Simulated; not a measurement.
**MgTe: response to strain**

Base system: MgTe in the zinc blende structure (space group F-43m, No. 216).

```
CELL_PARAMETERS angstrom
      0.00000     3.21965     3.21965
      3.21965     0.00000     3.21965
      3.21965     3.21965     0.00000
ATOMIC_POSITIONS crystal
  Mg 0.00000 0.00000 0.00000
  Te 0.25000 0.25000 0.25000
```

Cartesian axes are those of the cell as printed.

Strains are applied to the cell and any free atomic positions relax; under biaxial strain the out-of-plane vector relaxes too.

Computed with PBEsol/PAW, no spin-orbit coupling.

Notes on the quantities. pressure: mean of the normal stresses, compression positive.

```csv
change,band gap,pressure
base,2.35 eV,-0.01 GPa
"biaxial strain −2.50 %, plane normal [111], relaxed out of plane",2.32 eV,1.07 GPa
"biaxial strain −2.08 %, plane normal [111], relaxed out of plane",2.33 eV,0.88 GPa
"biaxial strain −1.67 %, plane normal [111], relaxed out of plane",2.34 eV,0.70 GPa
"biaxial strain −1.25 %, plane normal [111], relaxed out of plane",2.35 eV,0.52 GPa
"biaxial strain −0.83 %, plane normal [111], relaxed out of plane",2.35 eV,0.34 GPa
"biaxial strain +0.42 %, plane normal [111], relaxed out of plane",2.29 eV,-0.18 GPa
"biaxial strain +0.83 %, plane normal [111], relaxed out of plane",2.24 eV,-0.34 GPa
"biaxial strain +1.25 %, plane normal [111], relaxed out of plane",2.19 eV,-0.51 GPa
"biaxial strain +1.67 %, plane normal [111], relaxed out of plane",2.14 eV,-0.67 GPa
```

Spin-orbit coupling, missing from the scalar runs, can matter with Te. No phonon test of stability was made.
